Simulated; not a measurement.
Start of a relaxation of a bare Mg wire along [0001], 31 atoms a period:

```
CELL_PARAMETERS angstrom
     24.00000     0.00000     0.00000
      0.00000    22.50000     0.00000
      0.00000     0.00000     5.18000
ATOMIC_POSITIONS crystal
  Mg 0.23417 0.50000 0.00000
  Mg 0.30062 0.37722 0.00000
  Mg 0.30062 0.45907 0.50000
  Mg 0.30062 0.62278 0.00000
  Mg 0.36708 0.25443 0.00000
  Mg 0.36708 0.33629 0.50000
  Mg 0.36708 0.50000 0.00000
  Mg 0.36708 0.58186 0.50000
  Mg 0.36708 0.74557 0.00000
  Mg 0.43354 0.37722 0.00000
  Mg 0.43354 0.45907 0.50000
  Mg 0.43354 0.62278 0.00000
  Mg 0.43354 0.70464 0.50000
  Mg 0.50000 0.25443 0.00000
  Mg 0.50000 0.33629 0.50000
  Mg 0.50000 0.50000 0.00000
  Mg 0.50000 0.58186 0.50000
  Mg 0.50000 0.74557 0.00000
  Mg 0.56646 0.37722 0.00000
  Mg 0.56646 0.45907 0.50000
  Mg 0.56646 0.62278 0.00000
  Mg 0.56646 0.70464 0.50000
  Mg 0.63292 0.25443 0.00000
  Mg 0.63292 0.33629 0.50000
  Mg 0.63292 0.50000 0.00000
  Mg 0.63292 0.58186 0.50000
  Mg 0.63292 0.74557 0.00000
  Mg 0.69937 0.37722 0.00000
  Mg 0.69937 0.45907 0.50000
  Mg 0.69937 0.62278 0.00000
  Mg 0.76583 0.50000 0.00000
```

Calculation: PBE (plane waves to 420 eV, PAW). Mesh 1×1×12. No spin polarisation. It repeats along c; a and b span vacuum. An idealised model, cut from the bulk lattice. Fermi–Dirac width 0.05 eV. Atoms and the period are free.

**Question.** What does it relax into, and how much energy is released?

**Answer.** The free energy falls by 0.393 eV a period.

```
CELL_PARAMETERS angstrom
     24.00000     0.00000     0.00000
      0.00000    22.50000     0.00000
      0.00000     0.00000     5.03709
ATOMIC_POSITIONS crystal
  Mg 0.24157 0.50661 0.00000
  Mg 0.30206 0.37810 0.00000
  Mg 0.29840 0.45772 0.50000
  Mg 0.29661 0.62526 0.00000
  Mg 0.37615 0.25796 0.00000
  Mg 0.36488 0.33491 0.50000
  Mg 0.36903 0.50140 0.00000
  Mg 0.36296 0.58439 0.50000
  Mg 0.36542 0.73543 0.00000
  Mg 0.43565 0.37832 0.00000
  Mg 0.43355 0.45908 0.50000
  Mg 0.43338 0.62028 0.00000
  Mg 0.43353 0.70736 0.50000
  Mg 0.50000 0.24949 0.00000
  Mg 0.50000 0.33122 0.50000
  Mg 0.50000 0.50000 0.00000
  Mg 0.50000 0.58184 0.50000
  Mg 0.50000 0.74380 0.00000
  Mg 0.56435 0.37832 0.00000
  Mg 0.56645 0.45908 0.50000
  Mg 0.56662 0.62028 0.00000
  Mg 0.56647 0.70736 0.50000
  Mg 0.62385 0.25796 0.00000
  Mg 0.63512 0.33491 0.50000
  Mg 0.63097 0.50140 0.00000
  Mg 0.63704 0.58439 0.50000
  Mg 0.63458 0.73543 0.00000
  Mg 0.69794 0.37810 0.00000
  Mg 0.70160 0.45772 0.50000
  Mg 0.70339 0.62526 0.00000
  Mg 0.75843 0.50661 0.00000
```
